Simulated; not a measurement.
The parent structure is MgS in the rock salt structure (space group Fm-3m, No. 225).

```
MgS
1.0
    0.00000     2.61484     2.61484
    2.61484     0.00000     2.61484
    2.61484     2.61484     0.00000
Mg S
1 1
Direct
  0.00000   0.00000   0.00000
  0.50000   0.50000   0.50000
```

Cartesian axes are those of the cell as printed.

Computed with PBE (plane waves to 420 eV, PAW, scalar-relativistic without spin-orbit coupling).

The change: the cell is compressed by 3.00 % along z with no lateral relaxation, atoms relaxed at fixed cell.

Question: Predict the stress tensor and what it implies for the stiffness.

Answer: Stress of the strained cell less that of the base (GPa, compression positive):
```
   1.33    0.00    0.00
   0.00    1.33    0.00
   0.00    0.00    5.00
```

Then −Δσ_ii/ε with ε = -0.0300 gives secant stiffness values (nonlinear terms included at this strain): C33 ≈ 167 GPa, C13 ≈ 44 GPa and C23 ≈ 44 GPa.

As a check, the harmonic strain energy −½ V₀ Δσ:ε is 8.4 meV/atom; the computed energy rise is 7.9 meV/atom.

Stability against distortions was not tested.

The program is a code for electronic structure.
